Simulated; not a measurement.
Consider a (0001) superlattice of 6 layers of GaN and 6 of Ga0.875In0.125N (both in the wurtzite type), in-plane lattice that of GaN; the cell holds Ga45N48In3 (the alloy is one fixed pattern in a 16-atom cell, repeated, and so ordered). Offsets are the edge of Ga0.875In0.125N less that of GaN.

Methods: PBE (plane waves to 420 eV, PAW); HSE06 (plane waves to 420 eV, PAW). Geometries and values that name no level are of the first. Scalar-relativistic, without spin–orbit coupling; PBE gaps are too small against experiment. Its k-point mesh 4×4×1, Fermi–Dirac width 0.01 eV. HSE06 ran on meshes of its own (9×9×4, 3×3×3); its edges and gaps are taken over the mesh and over extra points off it, mostly where PBE has its edges.

### Question
Predict its period, gap and band alignment.

### Answer
- period: 31.77 Å
- in-plane lattice vector: 6.436 Å
- PBE gap of the superlattice over the mesh and listed points off it: 1.45 eV
- slope of the mean potential energy in GaN: +0.7 MV/cm × e
- slope of the mean potential energy in Ga0.875In0.125N: -0.6 MV/cm × e
- valence offset, Ga0.875In0.125N less GaN (PBE): +0.08 eV
- conduction offset, Ga0.875In0.125N less GaN (PBE): -0.30 eV
- alignment (PBE): type I (straddling)
- valence offset, Ga0.875In0.125N less GaN (HSE06 edges on the PBE line-up): +0.09 eV
- conduction offset, Ga0.875In0.125N less GaN (HSE06 edges on the PBE line-up): -0.33 eV
- alignment (HSE06 edges on the PBE line-up): type I (straddling)
